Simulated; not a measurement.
Time series of an NVE run of composition Si15P, cell Si60P4, brought to this temperature after a much hotter stage [in the run: it was liquid; density 2.42 g/cm³]. Level of theory: PBE (plane waves, PAW). Free energies are counted from the first row's. On the run's last frame a denser k-mesh moved the forces by 0.092 eV/Å rms, the static pressure by 0.05 GPa and the free energy by 5 meV/atom, which is about how far such values are converged.

```json
[
 {"t (fs)": "0.0", "F − F0 (eV)": "0.000", "E_kin (eV)": "17.217", "P (GPa)": "0.60"},
 {"t (fs)": "168.0", "F − F0 (eV)": "1.604", "E_kin (eV)": "15.612", "P (GPa)": "1.50"},
 {"t (fs)": "336.0", "F − F0 (eV)": "0.226", "E_kin (eV)": "16.996", "P (GPa)": "0.51"},
 {"t (fs)": "504.0", "F − F0 (eV)": "-0.105", "E_kin (eV)": "17.328", "P (GPa)": "-0.28"},
 {"t (fs)": "672.0", "F − F0 (eV)": "-1.632", "E_kin (eV)": "18.843", "P (GPa)": "0.43"},
 {"t (fs)": "840.0", "F − F0 (eV)": "0.130", "E_kin (eV)": "17.085", "P (GPa)": "-0.30"},
 {"t (fs)": "1008.0", "F − F0 (eV)": "0.995", "E_kin (eV)": "16.232", "P (GPa)": "-0.36"},
 {"t (fs)": "1176.0", "F − F0 (eV)": "0.854", "E_kin (eV)": "16.369", "P (GPa)": "0.32"},
 {"t (fs)": "1344.0", "F − F0 (eV)": "-0.192", "E_kin (eV)": "17.411", "P (GPa)": "1.45"},
 {"t (fs)": "1512.0", "F − F0 (eV)": "1.228", "E_kin (eV)": "15.992", "P (GPa)": "0.03"},
 {"t (fs)": "1680.0", "F − F0 (eV)": "0.268", "E_kin (eV)": "16.952", "P (GPa)": "-0.68"},
 {"t (fs)": "1848.0", "F − F0 (eV)": "0.437", "E_kin (eV)": "16.788", "P (GPa)": "0.60"},
 {"t (fs)": "2016.0", "F − F0 (eV)": "-0.658", "E_kin (eV)": "17.875", "P (GPa)": "-0.52"},
 {"t (fs)": "2184.0", "F − F0 (eV)": "1.845", "E_kin (eV)": "15.376", "P (GPa)": "0.59"},
 {"t (fs)": "2352.0", "F − F0 (eV)": "1.152", "E_kin (eV)": "16.064", "P (GPa)": "0.72"},
 {"t (fs)": "2520.0", "F − F0 (eV)": "-0.232", "E_kin (eV)": "17.446", "P (GPa)": "1.05"},
 {"t (fs)": "2688.0", "F − F0 (eV)": "0.353", "E_kin (eV)": "16.863", "P (GPa)": "0.28"},
 {"t (fs)": "2856.0", "F − F0 (eV)": "0.587", "E_kin (eV)": "16.629", "P (GPa)": "0.19"},
 {"t (fs)": "3024.0", "F − F0 (eV)": "-0.303", "E_kin (eV)": "17.523", "P (GPa)": "-0.26"},
 {"t (fs)": "3192.0", "F − F0 (eV)": "-0.787", "E_kin (eV)": "18.002", "P (GPa)": "0.40"},
 {"t (fs)": "3360.0", "F − F0 (eV)": "-0.931", "E_kin (eV)": "18.143", "P (GPa)": "-0.07"},
 {"t (fs)": "3528.0", "F − F0 (eV)": "-1.956", "E_kin (eV)": "19.166", "P (GPa)": "-0.43"},
 {"t (fs)": "3696.0", "F − F0 (eV)": "0.300", "E_kin (eV)": "16.924", "P (GPa)": "-2.08"},
 {"t (fs)": "3864.0", "F − F0 (eV)": "0.809", "E_kin (eV)": "16.403", "P (GPa)": "0.96"},
 {"t (fs)": "4032.0", "F − F0 (eV)": "-0.243", "E_kin (eV)": "17.463", "P (GPa)": "-0.45"},
 {"t (fs)": "4200.0", "F − F0 (eV)": "-0.840", "E_kin (eV)": "18.062", "P (GPa)": "1.00"},
 {"t (fs)": "4368.0", "F − F0 (eV)": "0.905", "E_kin (eV)": "16.314", "P (GPa)": "-0.91"},
 {"t (fs)": "4536.0", "F − F0 (eV)": "-1.483", "E_kin (eV)": "18.695", "P (GPa)": "-0.40"},
 {"t (fs)": "4704.0", "F − F0 (eV)": "0.135", "E_kin (eV)": "17.083", "P (GPa)": "0.76"},
 {"t (fs)": "4872.0", "F − F0 (eV)": "0.359", "E_kin (eV)": "16.857", "P (GPa)": "0.34"},
 {"t (fs)": "5040.0", "F − F0 (eV)": "3.071", "E_kin (eV)": "14.155", "P (GPa)": "1.70"},
 {"t (fs)": "5208.0", "F − F0 (eV)": "0.545", "E_kin (eV)": "16.674", "P (GPa)": "0.59"},
 {"t (fs)": "5376.0", "F − F0 (eV)": "0.248", "E_kin (eV)": "16.970", "P (GPa)": "1.49"},
 {"t (fs)": "5544.0", "F − F0 (eV)": "-2.331", "E_kin (eV)": "19.536", "P (GPa)": "0.49"},
 {"t (fs)": "5712.0", "F − F0 (eV)": "-2.209", "E_kin (eV)": "19.417", "P (GPa)": "1.03"},
 {"t (fs)": "5880.0", "F − F0 (eV)": "0.003", "E_kin (eV)": "17.208", "P (GPa)": "-0.16"},
 {"t (fs)": "6048.0", "F − F0 (eV)": "-1.549", "E_kin (eV)": "18.756", "P (GPa)": "0.67"},
 {"t (fs)": "6216.0", "F − F0 (eV)": "-1.268", "E_kin (eV)": "18.481", "P (GPa)": "1.57"},
 {"t (fs)": "6384.0", "F − F0 (eV)": "0.312", "E_kin (eV)": "16.905", "P (GPa)": "-0.51"},
 {"t (fs)": "6552.0", "F − F0 (eV)": "0.703", "E_kin (eV)": "16.517", "P (GPa)": "1.55"},
 {"t (fs)": "6720.0", "F − F0 (eV)": "2.006", "E_kin (eV)": "15.216", "P (GPa)": "0.12"},
 {"t (fs)": "6888.0", "F − F0 (eV)": "0.074", "E_kin (eV)": "17.142", "P (GPa)": "1.31"},
 {"t (fs)": "7056.0", "F − F0 (eV)": "0.237", "E_kin (eV)": "16.984", "P (GPa)": "0.90"},
 {"t (fs)": "7224.0", "F − F0 (eV)": "0.397", "E_kin (eV)": "16.824", "P (GPa)": "2.11"},
 {"t (fs)": "7392.0", "F − F0 (eV)": "0.909", "E_kin (eV)": "16.311", "P (GPa)": "0.36"},
 {"t (fs)": "7560.0", "F − F0 (eV)": "-0.005", "E_kin (eV)": "17.221", "P (GPa)": "1.73"},
 {"t (fs)": "7728.0", "F − F0 (eV)": "-1.562", "E_kin (eV)": "18.776", "P (GPa)": "-0.15"},
 {"t (fs)": "7896.0", "F − F0 (eV)": "-0.499", "E_kin (eV)": "17.717", "P (GPa)": "0.04"},
 {"t (fs)": "8064.0", "F − F0 (eV)": "1.056", "E_kin (eV)": "16.163", "P (GPa)": "0.51"},
 {"t (fs)": "8232.0", "F − F0 (eV)": "-1.646", "E_kin (eV)": "18.860", "P (GPa)": "0.10"},
 {"t (fs)": "8400.0", "F − F0 (eV)": "0.537", "E_kin (eV)": "16.678", "P (GPa)": "-0.70"},
 {"t (fs)": "8568.0", "F − F0 (eV)": "0.212", "E_kin (eV)": "17.000", "P (GPa)": "-0.01"}
]
```

Estimate the mean temperature and pressure of the run and judge its energy conservation.

With 3N − 3 = 189 degrees of freedom, T = 2⟨E_kin⟩/((3N − 3)k_B) = 2135 ± 6 K over all steps; mean pressure 0.29 ± 0.14 GPa; F + E_kin drifts by 0.00 meV/atom per ps, negligible against the cell's kinetic energy of about 17 eV.
